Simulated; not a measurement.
The parent structure is GaAs in the zinc blende structure (space group F-43m, No. 216; a = 5.659 Å). Axes: x, y, z lie along the cube axes.

Modification: strain tensor (xx, yy, zz, yz, xz, xy) = (+0.27, −0.81, +0.44, +1.03, +0.11, −0.15) %; the atoms relax in the strained cell.

Levels (PAW, earlier PAW set): PBEsol (420 eV, no spin-orbit coupling); r2SCAN (500 eV, no spin-orbit coupling); HSE06 (420 eV, no spin-orbit coupling); PBEsol+SOC (420 eV, spin-orbit coupling included); HSE06+SOC (420 eV, spin-orbit coupling included).

At the geometry relaxed with PBEsol, these levels gave the following band gaps, in shuffled order: (a) 0.32 eV, (b) 1.29 eV, (c) 0.89 eV, (d) 1.21 eV, (e) 0.25 eV.

Problem. Match each gap to its level.

Solution. (a) PBEsol; (b) HSE06; (c) r2SCAN; (d) HSE06+SOC; (e) PBEsol+SOC.

Single points use the geometry relaxed with PBEsol. Differences between runs with and without spin-orbit coupling are approximate. Stability against distortions was not tested. The small PBEsol gap of GaAs under strain tensor (xx, yy, zz, yz, xz, xy) = (+0.27, −0.81, +0.44, +1.03, +0.11, −0.15) % can change with the level of theory.
